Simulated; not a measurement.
A calculation on ZnS (P3m1, No. 156, 28 atoms in the cell; start mp-556815; a measured phase of this formula has another space group) returned lattice constant a 3.809 Å, lattice parameter c 43.626 Å, cohesive energy 3.19 eV/atom.

### Question
Which level of theory produced these numbers?
A. PBEsol
B. PBE
C. r²SCAN
D. LDA

### Answer
C, r²SCAN

The others give: PBE 3.847 Å, 44.058 Å, 2.90 eV/atom; LDA 3.742 Å, 42.890 Å, 3.72 eV/atom; PBEsol 3.785 Å, 43.359 Å, 3.30 eV/atom.

Unless a cell is named, each level is at its own relaxed cell.

Caveats: the relaxation could not lower the start's symmetry, so the cell can be a saddle point above a distorted one (PBE, LDA, PBEsol, r²SCAN). The program's density-functional and Hartree–Fock values are scalar-relativistic unless marked +SOC, with PAW data made under PBE.

A start named mp-… is a Materials Project structure, which need not be a measured phase.
